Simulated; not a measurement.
A (0001) superlattice of 6 layers of MgS and 6 of MgSe (both in the wurtzite type), in-plane lattice that of MgS; the cell holds Mg12S6Se6 (MgS and MgSe held in this type, which need not be the stable form). The layers are 19.5 Å (MgS) and 21.4 Å (MgSe) thick, and the averaged potential energy of an electron has a slope of +3.3 MV/cm × e in MgS.

All values below come from PBE (plane waves to 420 eV, PAW). Spin–orbit coupling is left out. Its k-point mesh 9×9×1, Fermi–Dirac width 0.01 eV.

### Question
What slope does periodicity ask of MgSe, and what drop builds up across MgS?

### Answer
The potential must return over a period, so the slope in MgSe is −(+3.3) × 19.5 / 21.4 = -3.0 MV/cm × e if the steps at the two interfaces cancel; the supercell shows -3.0. The drop across MgS is 0.64 eV.
